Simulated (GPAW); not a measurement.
Input and output of a self-consistent single point for InCuS2 (I-42d, 8 atoms in the cell) (GPAW).

Method: PBE, GPAW PAW datasets PBE (gpaw-data 1.0.1) (plane waves; GPAW).

The change in words: lattice scaled by 0.98. Reference geometry:
```
InCuS2
1.0
   -2.74805     2.74805     5.53861
    2.74805    -2.74805     5.53861
    2.74805     2.74805    -5.53861
In Cu S
2 2 4
Direct
  0.50000   0.50000   0.00000
  0.25000   0.75000   0.50000
  0.75000   0.25000   0.50000
  0.00000   0.00000   0.00000
  0.87500   0.90380   0.52880
  0.09620   0.62500   0.97120
  0.37500   0.34620   0.47120
  0.65380   0.12500   0.02880
```

Reference input (self-consistent single point, DFT PBE, plane waves, GPAW PAW datasets PBE (gpaw-data 1.0.1)): mode = pw; ecut = 800 eV; xc = PBE; kpts = 5 5 5; mesh shift (steps) = 0 0 0; occupations.name = methfessel-paxton; occupations.width = 0.2 eV; occupations.order = 0; nbands = -12; convergence.forces = 0.001 eV/Å; symmetry.symmorphic = false; symmetry.tolerance = 0.0005. This run's input differs from it in these lines:

```diff
@@ -5,5 +5,5 @@
 atoms = Atoms(['In', 'In', 'Cu', 'Cu', 'S', 'S', 'S', 'S'],
-              cell=[[-2.748055, 2.748055, 5.538607],
-                    [2.748055, -2.748055, 5.538607],
-                    [2.748055, 2.748055, -5.538607]],
+              cell=[[-2.693094, 2.693094, 5.427835],
+                    [2.693094, -2.693094, 5.427835],
+                    [2.693094, 2.693094, -5.427835]],
               scaled_positions=[[0.500000, 0.500000, 0.000000],
```

The program printed (abridged):

```
     iter     time        total  log10-change:
                         energy   eigst   dens  force
iter:   1 --:--:--   -35.020768
iter:   2 --:--:--   -34.580931   -0.93  -1.23
iter:   3 --:--:--   -33.276044   -0.85  -1.25
iter:   4 --:--:--   -33.101096   -2.04  -1.42
iter:   5 --:--:--   -33.594654   -0.99  -1.51
iter:   6 --:--:--   -34.084244   -0.54  -1.70
iter:   7 --:--:--   -33.235171   -1.92  -1.81
iter:   8 --:--:--   -32.949489   -1.29  -2.10
iter:   9 --:--:--   -32.902302   -3.06  -2.39
iter:  10 --:--:--   -32.897913   -3.17  -2.54
iter:  11 --:--:--   -32.895918c  -3.53  -2.73
iter:  12 --:--:--   -32.896063c  -4.39  -3.09
   [... lines left out ...]
iter:  16 --:--:--   -32.895774c  -6.15  -3.64
iter:  17 --:--:--   -32.895763c  -5.61  -3.68
iter:  18 --:--:--   -32.895762c  -6.65  -3.97
iter:  19 --:--:--   -32.895759c  -7.55c -3.99
iter:  20 --:--:--   -32.895758c  -7.39  -4.05c
iter:  21 --:--:--   -32.895770c  -6.22  -4.08c
iter:  22 --:--:--   -32.895763c  -7.00  -4.40c
iter:  23 --:--:--   -32.895761c  -6.84  -4.52c
iter:  24 --:--:--   -32.895763c  -7.48c -4.64c
iter:  25 --:--:--   -32.895764c  -7.57c -4.79c -2.63
iter:  26 --:--:--   -32.895764c  -8.33c -4.92c -2.54
iter:  27 --:--:--   -32.895764c  -8.46c -4.96c -2.76
iter:  28 --:--:--   -32.895764c  -9.71c -5.11c -3.67c
Converged after 28 iterations.

Dipole moment: (3.154983, -3.154983, 0.000000) |e|*Ang

Energy contributions relative to reference atoms: (reference = -453424.222593)

Kinetic:        +66.038490
Potential:      -61.609446
External:        +0.000000
XC:             -38.086374
Entropy (-ST):   -0.002017
Local:           +0.762575
SIC:             +0.000000
--------------------------
Free energy:    -32.896773
Extrapolated:   -32.895764

Showing only first 2 kpts
 Kpt  Band  Eigenvalues  Occupancy
  0    34      6.38940    1.89324
  0    35      6.40227    1.87199
  0    36      6.71219    0.50317
  0    37      8.37716    0.00000

  1    34      5.94762    2.00000
  1    35      6.28707    1.98054
  1    36      7.92254    0.00000
  1    37      8.83998    0.00000

Fermi level: 6.61751

Gap: 0.310 eV
Transition (v -> c):
   [... lines left out ...]
  2 Cu    0.00000    0.00000    0.00000
  3 Cu    0.00000    0.00000    0.00000
  4 S     0.20173    0.00000    0.00000
  5 S     0.00000   -0.20173    0.00000
  6 S    -0.20173   -0.00000    0.00000
  7 S    -0.00000    0.20173    0.00000

Stress tensor:
    -0.056413    -0.000000     0.000000
    -0.000000    -0.056413    -0.000000
     0.000000    -0.000000    -0.056365
Stress (GPa, Voigt): [-9.0384 -9.0384 -9.0307 -0.      0.     -0.    ]
```

The run converged in 28 iterations. GPAW prints stress with tension positive. Against the reference run the free energy rises by 47.4 meV/atom, the pressure goes from 3.30 to 9.04 GPa and the largest force goes from 0.056 to 0.202 eV/Å.

The starting cell comes from a database of computed structures (which also holds hypothetical and non-ambient phases and stackings), without a prior relaxation at this level. Its lattice was rescaled by a random factor within 2.5 % of one. For this run, on top of that: lattice scaled by 0.98. Spin polarisation is off. With a pressure of about 9 GPa the cell is away from its equilibrium volume at this level. The run gives no clean gap (levels at the Fermi energy touch, overlap or are partly filled at this smearing), which alone does not show that the compound is a metal. The log's line on a gap gives a spacing of levels on this mesh, which the program prints for metals too.

Cost on one core of a shared machine: roughly 6 min.
